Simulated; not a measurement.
Input and output of a self-consistent single point for InPd3 (I4/mmm, 4 atoms in the cell) (unnamed code)

Method of the run: PBEsol, PAW files made with PBE (plane waves; the unnamed code).

Input as run:

Unnamed-code input:
```yaml
# InPd3
crystal:
  lattice:
    - [-2.06615500, 2.06615500, 3.75950000]
    - [2.06615500, -2.06615500, 3.75950000]
    - [2.06615500, 2.06615500, -3.75950000]
  atoms:
    - { symbol: In, position: [0.00000000, 0.00000000, 0.00000000] }
    - { symbol: Pd, position: [0.75000000, 0.25000000, 0.50000000] }
    - { symbol: Pd, position: [0.25000000, 0.75000000, 0.50000000] }
    - { symbol: Pd, position: [0.50000000, 0.50000000, 0.00000000] }
basis:
  ecutwfc: 30.9 Ry
kpoints:
  mp_grid: { grid: [9, 9, 9] }
hamiltonian:
  xc: pbesol
  pseudopotentials: { paw: { folder: ./paw }, kind: paw }
scf:
  occupations: { method: fermi_dirac, width: 0.0073 Ry }
output:
  forces: true
  eigenvalues: true
  stress: true
```

Log, with long lists cut:

```
WARN dft: RAYON_NUM_THREADS=1 ignored (pool sized by the plan → 1); use --threads N
Pseudopotentials: kind: paw
Pseudopotential: In, paw, valence charge 13
Pseudopotential: Pd, paw, valence charge 18
Crystal: 4 atoms, lattice volume = 64.197 Å³
Basis set: ecut = 420.4159175005146 eV, 1249 PW (Γ), exchange–correlation on 64×64×64 points (8 copies of the dense FFT grid, shifted against one another)
Bands: 41, of which v1, the nominal top of the filled ones, is band 34 counted from 1 (33 counted from 0)
Symmetry: 16 space group operations
Space group: I4/mmm (ITA 139), of the structure as read, at distance tolerance 4.0e-5 Å
k-points: 75 of 729
PAW frozen core: In, regenerated for the run's functional, and the local potential with it
PAW frozen core: Pd, regenerated for the run's functional, and the local potential with it
Initial density: superposition of atomic densities (chi_scale 0.1, normalization cell, long waves kept (reshape's long-wave potential 0.00 eV rms))
Initial wavefunctions: pseudopotential atomic-orbital guess
Eigensolver: davidson
Functional: x = pbesol(κ = 0.804, μ = 0.12345679012345678), c = pbesol(β = 0.046)
SCF iter   1: F=—  HF=-26254.110106 eV  |F-HF|=—  |Δ(HF+E_count)|=         —  Δρ=1.92e-1  dr2=3.03e1  ethr=3.10e-3  ⟨swp⟩=6.0  Hψ=12159  notcnv=0  defer=8
all-band conjugate gradients solve this SCF's bands
preconditioner: auto → Kerker (q_TF=auto, 2.748 Å⁻¹)
SCF iter   2: F=—  HF=-26248.990546 eV  |F-HF|=—  |Δ(HF+E_count)|=    5.12e0  Δρ=8.44e-2  dr2=6.74e0  ethr=3.10e-3  ⟨swp⟩=2.4  Hψ=6488  notcnv=0  defer=79
SCF iter   3: F=—  HF=-26247.537029 eV  |F-HF|=—  |Δ(HF+E_count)|=    1.45e0  Δρ=1.72e-2  dr2=3.16e-1  ethr=3.10e-3  ⟨swp⟩=2.2  Hψ=5125  notcnv=0  defer=88
SCF iter   4: F=—  HF=-26247.456350 eV  |F-HF|=—  |Δ(HF+E_count)|=   8.07e-2  Δρ=3.96e-3  dr2=1.90e-2  ethr=4.71e-4  ⟨swp⟩=2.1  Hψ=4177  notcnv=0  defer=99
SCF iter   5: F=—  HF=-26247.450122 eV  |F-HF|=—  |Δ(HF+E_count)|=   6.23e-3  Δρ=1.07e-3  dr2=1.18e-3  ethr=2.83e-5  ⟨swp⟩=2.0  Hψ=3977  notcnv=0  defer=99
SCF iter   6: F=—  HF=-26247.449771 eV  |F-HF|=—  |Δ(HF+E_count)|=   3.50e-4  Δρ=3.62e-4  dr2=6.22e-5  ethr=1.76e-6  ⟨swp⟩=2.0  Hψ=4498  notcnv=0  defer=99
SCF iter   7: F=—  HF=-26247.449756 eV  |F-HF|=—  |Δ(HF+E_count)|=   1.51e-5  Δρ=7.23e-5  dr2=3.19e-6  ethr=9.28e-8  ⟨swp⟩=2.1  Hψ=4769  notcnv=0  defer=99
SCF iter   8: F=—  HF=-26247.449756 eV  |F-HF|=—  |Δ(HF+E_count)|=   1.36e-7  Δρ=1.65e-5  dr2=1.99e-7  ethr=4.76e-9  ⟨swp⟩=2.2  Hψ=4436  notcnv=0  defer=99
SCF iter   9: F=-26247.449756 eV  HF=-26247.449756 eV  |F-HF|=2.10e-8  |Δ(HF+E_count)|=   3.29e-8  Δρ=5.92e-6  dr2=2.95e-8  ethr=1.49e-10  ⟨swp⟩=9.9  Hψ=12891  notcnv=0
SCF 1 converged in 9 iterations: F = -26247.449756 eV  dr2 = 2.95e-8
SCF converged after 9 iterations
Free energy (F): -26247.449756 eV
Harris-Foulkes:  -26247.449756 eV  (|F-HF|=2.10e-8)
Internal energy: -26247.385690 eV  (E = F + TS)
E sigma→0 (E₀):  -26247.417723 eV
Entropy (-TS):   -0.064066 eV (-16.017 meV/atom)
Fermi energy:    17.685742 eV
--- Per-component energies (eV) ---
  E_band       = -442.750622
  E_kinetic    = 1568.543452
  E_local      = -6724.804518  (includes V_loc(G=0)·N_el)
  E_nonlocal   = 1447.849336
  E_hartree    = 2721.015272
  E_xc         = -555.801962
  E_vxc        = -615.394539  (∫ρ·V_xc dr)
  E_paw        = -15376.105740  (= ΣΔE_a)
  E_vpaw       = -1560.982456  (= ΣTr[D̂ρ^β])
  E_aug_tail   = 0.000808  (compensation charges beyond the density's cutoff)
  E_ewald      = -9329.225817
  E_core_change = 1.143479  (= ΣΔE_core)
  E_smearing   = -0.064066  (= −TS)
  E_closure    = 0.000000  (closes the sum)
  Σ components = -26247.449756   (vs F -26247.449756, Δ=0.00e0)
--- Forces (eV/Å), atoms counted from 1 ---
  atom   1  In     0.00000000     0.00000000     0.00000000
   [... zero for the other atoms too ...]
  max |Σ_I F_I| component: 4.86e-17 eV/Å
--- Stress (GPa, compression-positive) ---
       -4.270661       0.000000      -0.000000
        0.000000      -4.270661       0.000000
       -0.000000       0.000000      -3.736540
  P = ⅓ Tr σ = -4.0926 GPa (-40.926 kbar)
  The stress holds the Pulay correction. Without it, at fixed plane waves, as pw.x and ABINIT print it: P = -4.1271 GPa
--- Band table (eV; the first three rows and the last of 75) ---
  k-point 0: bands = ["-66.2559", "-66.2372", "-66.0776", "-32.0915", "-32.0416", "-32.0416", "-32.0383", "-31.9674", "-31.9674", "-31.8409", "-31.8409", "-31.7528", "3.6581", "3.6784", "3.6784", "3.6851", "3.6943", "8.9425", "13.3319", "13.3887", [...]
  k-point 1: bands = ["-66.2547", "-66.2381", "-66.0779", "-32.0893", "-32.0475", "-32.0438", "-32.0283", "-31.9754", "-31.9605", "-31.8467", "-31.8387", "-31.7529", "3.6697", "3.6733", "3.6801", "3.6887", "3.7049", "9.1836", "13.3849", "13.4547", [...]
  k-point 2: bands = ["-66.2516", "-66.2405", "-66.0786", "-32.0852", "-32.0663", "-32.0476", "-31.9988", "-31.9946", "-31.9473", "-31.8586", "-31.8335", "-31.7534", "3.6598", "3.6831", "3.6900", "3.6980", "3.7273", "9.8606", "12.8551", "13.7279", [...]
  k-point 74: bands = ["-66.2527", "-66.2378", "-66.0802", "-32.0741", "-32.0695", "-32.0553", "-32.0336", "-31.9442", "-31.9401", "-31.8399", "-31.8398", "-31.7869", "3.6220", "3.6615", "3.6628", "3.6994", "3.7040", "10.8179", "12.4134", "13.4801", [...]
```

The run converged in 9 iterations.

The starting cell comes from a database of computed structures (which also holds hypothetical and non-ambient phases and stackings), without a prior relaxation at this level. Spin polarisation is off. With a pressure of about -4 GPa the cell is away from its equilibrium volume at this level. The unnamed code's pressure includes its estimate of the finite-basis (Pulay) stress.
